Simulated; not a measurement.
A periodic model of amorphous Ti42O96 on silicon (001): The first 63 atoms are the crystal; the cell repeats, so the film has two interfaces. The lateral cell is the crystal's; the film's thickness and make-up were set by hand, and it can trade atoms with the crystal's faces.

The film was packed at random, melted and quenched by ab initio MD while the crystal's atoms were held, annealed with the faces free, and all was then relaxed with DFT. The hot cell started wider than the set density and was brought back towards it in steps. It is a model cell: composition and starting density were chosen by hand. No dispersion term was used.

```
Ti14O32Si21
1.0
   11.60360     0.00000     0.00000
    0.00000    11.60360     0.00000
    0.00000     0.00000    23.15633
Si Ti O
63 42 96
Direct
  0.19319   0.21775   0.99819
  0.19538   0.50845   0.02556
  0.24193   0.83421   0.01816
  0.56853   0.09218   0.98582
  0.53602   0.44338   0.02144
  0.50128   0.75329   0.00488
  0.81190   0.15149   0.01271
  0.81633   0.48715   0.02283
  0.76475   0.82634   0.02544
  0.19631   0.99476   0.07356
  0.17947   0.34030   0.07865
  0.17914   0.67704   0.07669
  0.50805   0.06676   0.08167
  0.50858   0.28208   0.08506
  0.50191   0.61366   0.07752
  0.83383   0.99166   0.07398
  0.85120   0.31739   0.07340
  0.83226   0.66011   0.07463
  0.01393   0.99643   0.12450
  0.01180   0.33397   0.13348
  0.00517   0.67105   0.12928
  0.34959   0.00131   0.13861
  0.34196   0.32504   0.13955
  0.34232   0.65642   0.13709
  0.67129   0.00659   0.13518
  0.68057   0.32462   0.13649
  0.66789   0.65098   0.13515
  0.01640   0.16136   0.18661
  0.00532   0.50455   0.18935
  0.00713   0.83411   0.18788
  0.34009   0.16298   0.20094
  0.33808   0.49322   0.19654
  0.34610   0.83010   0.19231
  0.67873   0.16382   0.19813
  0.67462   0.48948   0.19739
  0.66389   0.82841   0.18625
  0.16984   0.17349   0.25483
  0.16886   0.50244   0.25033
  0.17177   0.83711   0.24877
  0.51146   0.16423   0.25772
  0.50433   0.49314   0.25640
  0.50808   0.83140   0.25148
  0.85409   0.15750   0.24591
  0.84655   0.48848   0.25207
  0.83302   0.82069   0.24194
  0.15999   0.00266   0.31106
  0.21460   0.34529   0.30726
  0.16725   0.67061   0.30828
  0.49944   0.99175   0.31430
  0.53993   0.33154   0.31690
  0.49350   0.66736   0.30889
  0.83445   0.98666   0.29805
  0.88225   0.31607   0.30691
  0.83209   0.65944   0.30665
  0.98243   0.97036   0.36536
  0.05168   0.32756   0.36602
  0.99738   0.68667   0.36251
  0.32371   0.98720   0.37023
  0.42994   0.26993   0.39483
  0.32973   0.69527   0.37075
  0.67832   0.02069   0.35940
  0.72115   0.29598   0.36524
  0.65866   0.64815   0.36261
  0.19143   0.36086   0.57511
  0.10005   0.89646   0.77631
  0.24713   0.52545   0.81565
  0.67246   0.47919   0.90999
  0.36836   0.76023   0.74344
  0.38879   0.27820   0.51527
  0.79093   0.93799   0.78581
  0.50944   0.20873   0.69821
  0.77926   0.45425   0.58875
  0.00669   0.55927   0.57328
  0.00248   0.50336   0.91601
  0.88986   0.46411   0.46817
  0.86549   0.97410   0.68370
  0.14827   0.11537   0.87938
  0.60759   0.84103   0.48071
  0.98880   0.33007   0.66471
  0.22815   0.17585   0.44457
  0.96107   0.83366   0.58951
  0.85376   0.23613   0.87993
  0.52337   0.79481   0.85619
  0.63297   0.30273   0.82281
  0.38423   0.56324   0.92010
  0.75831   0.96691   0.89590
  0.55861   0.92725   0.67301
  0.22009   0.80576   0.87387
  0.37385   0.22216   0.89978
  0.09089   0.33828   0.81440
  0.81350   0.99373   0.48001
  0.09963   0.08697   0.65983
  0.38189   0.02594   0.59090
  0.66875   0.25437   0.49140
  0.33839   0.58156   0.51326
  0.01668   0.75210   0.46667
  0.89890   0.16810   0.76998
  0.30485   0.86405   0.48513
  0.31055   0.02242   0.71582
  0.85317   0.73058   0.89720
  0.61108   0.57625   0.47497
  0.51003   0.43163   0.59610
  0.64447   0.61776   0.80061
  0.47546   0.72432   0.60164
  0.73920   0.66361   0.65662
  0.09793   0.49328   0.84807
  0.30217   0.08374   0.89196
  0.86694   0.59414   0.61310
  0.96137   0.35454   0.88333
  0.57591   0.70495   0.52489
  0.61699   0.22628   0.75104
  0.09823   0.16028   0.95229
  0.67654   0.47142   0.00769
  0.31762   0.52842   0.98967
  0.20642   0.25581   0.85171
  0.41975   0.57059   0.59141
  0.25779   0.06784   0.63910
  0.65443   0.72458   0.42451
  0.69990   0.95055   0.42213
  0.51255   0.70750   0.78433
  0.38697   0.83510   0.01473
  0.80781   0.83863   0.95620
  0.73921   0.64523   0.73449
  0.37817   0.15868   0.73571
  0.84056   0.81746   0.63986
  0.99292   0.42219   0.41131
  0.09677   0.21560   0.40653
  0.47498   0.17196   0.95424
  0.51748   0.46246   0.94831
  0.01839   0.96352   0.62653
  0.80165   0.27790   0.80126
  0.19819   0.50489   0.53417
  0.96611   0.60331   0.49416
  0.11736   0.76215   0.81455
  0.24146   0.10431   0.03328
  0.67314   0.18204   0.00699
  0.53931   0.08528   0.64895
  0.71078   0.91024   0.52764
  0.92926   0.86998   0.51088
  0.09989   0.23887   0.62585
  0.64818   0.88853   0.83986
  0.70632   0.95422   0.70970
  0.36227   0.83584   0.84291
  0.63857   0.52401   0.39733
  0.61537   0.46623   0.82482
  0.65065   0.34149   0.55521
  0.76558   0.13439   0.50676
  0.62139   0.82471   0.01908
  0.74648   0.52841   0.50561
  0.52269   0.25266   0.45254
  0.25624   0.01004   0.43684
  0.73936   0.62783   0.87408
  0.36336   0.46198   0.86115
  0.99922   0.31307   0.74391
  0.35907   0.14626   0.38406
  0.92922   0.03058   0.42439
  0.34815   0.36334   0.58609
  0.08981   0.48602   0.97832
  0.19219   0.83513   0.95197
  0.86583   0.85411   0.85072
  0.00848   0.16960   0.83093
  0.23945   0.86839   0.73409
  0.84785   0.12135   0.94345
  0.84110   0.35596   0.64366
  0.39057   0.72568   0.67028
  0.27278   0.95499   0.54433
  0.84916   0.50179   0.95290
  0.50843   0.34967   0.66211
  0.48346   0.48701   0.49972
  0.26696   0.64772   0.88680
  0.20444   0.40391   0.76968
  0.07243   0.45136   0.62884
  0.05811   0.71499   0.58433
  0.46626   0.89990   0.47548
  0.13444   0.96219   0.84783
  0.94565   0.90366   0.74650
  0.64725   0.53564   0.62136
  0.21099   0.24419   0.51881
  0.45506   0.92031   0.73134
  0.34669   0.73369   0.53609
  0.28692   0.29036   0.96024
  0.47159   0.89245   0.60082
  0.33809   0.62332   0.43261
  0.32440   0.32561   0.43521
  0.49481   0.71154   0.93463
  0.16272   0.78079   0.47055
  0.69266   0.15735   0.38002
  0.62496   0.00244   0.93916
  0.61149   0.76490   0.64638
  0.43714   0.14453   0.54505
  0.98730   0.82988   0.38818
  0.13996   0.05960   0.73549
  0.80762   0.07311   0.83349
  0.32797   0.83651   0.38900
  0.92489   0.40267   0.53565
  0.49629   0.25483   0.84931
  0.98915   0.66220   0.90717
  0.72325   0.32722   0.90111
  0.75562   0.33859   0.43454
  0.92651   0.13062   0.68731
  0.29092   0.63080   0.76396
```

Level of theory: PBE, scalar-relativistic without spin-orbit coupling (plane waves to 420 eV, PAW). Sampling: a 2×2×1 Γ-centred mesh; Fermi-Dirac width 0.01 eV; collinear spin, started from moments on atoms (the moments died out). On the 2D mesh stress components reach 0.8 GPa and force components 0.28 eV/Å. The crystal spans z = 22.8 to 9.1 Å across the cell's face (c = 23.2 Å).

The quench (nominally 490 K/ps over its main leg) was far faster than any real one, so the model tends to hold more defects than a real film. Values belong to this one cell and scatter from quench to quench.

log10 of the states by slice (weights in the atoms' Voronoi cells, binned by the atoms' height, so slices without atoms are blank; states per eV and 1 Å slice, plus 0.01; Gaussian width 0.15 eV), x = z in Å, y = E - EF in eV:

```
|##+###=###@@#@#@%%@%@%*|
|*#+*##=***@@#@#@#%%#@%+|
|**=***-***@@#@#@#%%#@%+|
|++-+++:++*%@*@*%*%##@%=|
|--.:-: --=*#+%*#**#*#+:|
|-:.:=- +=-+*=#+**+#*#+:|
|--::==.*=-+*=#=*=+*+#=.|
|==-=++-*+==+-+=*=**=+-:|
|**=+**=**=+=.::=:==----|
|*#=*#*=##=+=.:    ..-==|
|*#=###=##++-..    ..-=+|
|#%+###+##+=-:.    .:-++|
|#%+###+##+=-:.    .:-++|
|#%+#%%+%#*=-:.   .:-=++|
|#%*%%%+%#*+=--.-.-:==**|
|#%*%%%+%#*+++*-*=*=*+**|
|##*#%%=##***#**#*#*#*##|
|##*#%%=#####%####%#%%##|
|##*#%%=##%%%%#%#%%%@%%#|
|%#*#%%+#%@%%@%@#%%%@%%#|
|%#*#%%=#%@%%@%@#%%%@%%#|
|%#+###=#%%%%%%@%%%%@%@#|
|%#+*##=##%%%%%@%%%%@%@#|
|%#+***=##%%%%%@%%%%%%%#|
|%#=***=*%%%%%%@%%%%%%%#|
|%#=***=*%%%%%%@%%%%@%%#|
|%#+***=*%%%%@%@%%%%@@%#|
|%#+***=*%%%%@%@%%%%@@%#|
|%#+*##=#%%%@%%@%%%%@@%#|
```
Scale: ten equal steps from -1.951 (start of ' ') to 1.367 (end of '@'), in the order ' .:-=+*#%@'; x runs from 0.503 to 22.7, y from -6.00 (bottom) to 1.00 (top).

The film has filled gap states; no band offsets are read from this model.
